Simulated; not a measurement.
Base system: SrO in the rock salt structure (space group Fm-3m, No. 225; a = 5.1222 Å). Axes: x, y, z lie along the cube axes.

Computed with DFT with PBEsol, PAW potentials and a 420 eV plane-wave cutoff, scalar-relativistic without spin-orbit coupling.

Strains are applied to the cell and any free atomic positions relax; under stress the whole cell relaxes.

One change was made to it. Results:

The energy increases by 6.5 meV/atom; the band gap drops by 0.18 eV, from 3.20 eV to 3.02 eV.

Problem. What was done to the base?
A. isotropic strain +2.60 %
B. uniaxial stress, 5 GPa compression along z
C. isotropic strain +4.38 %
D. uniaxial stress, 1 GPa tension along z

Solution. B, uniaxial stress, 5 GPa compression along z. For comparison, the band gap in the other runs: isotropic strain +2.60 % gives 3.23 eV; isotropic strain +4.38 % gives 3.08 eV; uniaxial stress, 1 GPa tension along z gives 3.18 eV.

Stability under load was not tested beyond the relaxation.
